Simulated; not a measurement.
The parent structure is BP in the zinc blende structure (space group F-43m, No. 216; a = 4.520 Å). Axes: x, y, z lie along the cube axes.

The change: tensile biaxial strain of 1.74 % in the plane normal to [111], as in epitaxy on a mismatched substrate; the out-of-plane cell vector and the atoms relax.

Levels (PAW): PBEsol (420 eV, no spin-orbit coupling); r2SCAN (500 eV, no SOC); HSE06 (420 eV, scalar-relativistic without spin-orbit coupling).

At the geometry relaxed with PBEsol, these levels gave the following band gaps, in shuffled order: (a) 1.31 eV, (b) 1.03 eV, (c) 1.86 eV.

Problem. Match each gap to its level.

Solution. (a) r2SCAN; (b) PBEsol; (c) HSE06.

Single points use the geometry relaxed with PBEsol. HSE06 was sampled on its mesh, a few special points and the semilocal edge points, so its gap is an upper bound. No phonon test of stability was made.
